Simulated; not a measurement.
**La (space group P6_3/mmc, No. 194)**

La has the hexagonal space group P6₃/mmc (No. 194), Pearson symbol hP4. Cell: a = 3.770 Å, b = 3.770 Å, c = 12.081 Å, α = 90.00°, β = 90.00°, γ = 120.00°. La1 on 2a is surrounded by 12 La at 3.723–3.770 Å and 6 La at 5.299 Å. La2 on 2c is coordinated by 12 La at 3.723–3.770 Å and 6 La at 5.299 Å. (Neighbours: up to the widest gap in distance over summed covalent radii, below 1.35, at either atom.)

Method: PBE, PAW, 420 eV (no spin-orbit coupling). k-mesh 14×14×4 (Γ-centred); smearing 0.05 eV (Fermi–Dirac).

```yaml
volume_per_atom: 37.18 Å³
density: 6.20 g/cm³
band_gap: zero
total_energy: -6250.095 eV/atom (σ→0; compares only within this code and set-up)
```

No phonon test of stability was made.
